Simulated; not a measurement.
Consider TaN (space group P6/mmm, No. 191; a = 5.2017 Å, c = 2.9061 Å). Axes: x lies along a and z along c of the hexagonal cell.

Level of theory: PBEsol, no spin-orbit coupling.

Strains are applied to the cell and any free atomic positions relax; under stress the whole cell relaxes.

One change was made to it. Results:

| quantity | base | after |
|---|---|---|
| energy relative to the base (free energy F) | 0 meV/atom | +0.1 meV/atom |
| band gap | zero | zero |
| volume per atom | 11.35 Å³ | 11.35 Å³ |

Which change produced these results?
A) uniaxial stress, 1 GPa tension along z
B) isotropic strain +0.47 %
C) strain tensor (xx, yy, zz, yz, xz, xy) = (+0.77, −0.65, +1.91, −0.66, −0.54, +0.94) %

A, uniaxial stress, 1 GPa tension along z. For comparison, the energy relative to the base in the other runs: isotropic strain +0.47 % gives +2.2 meV/atom; strain tensor (xx, yy, zz, yz, xz, xy) = (+0.77, −0.65, +1.91, −0.66, −0.54, +0.94) % gives +13 meV/atom.

Without a gap, meshes like the base's 10×10×16 leave anisotropic stresses uncertain by several tenths of a GPa, and small strain energies with them. Beyond what the load breaks, stability against distortions was not tested. All final runs are without spin polarisation. This is not the structure that TaN has at room temperature and ambient pressure.
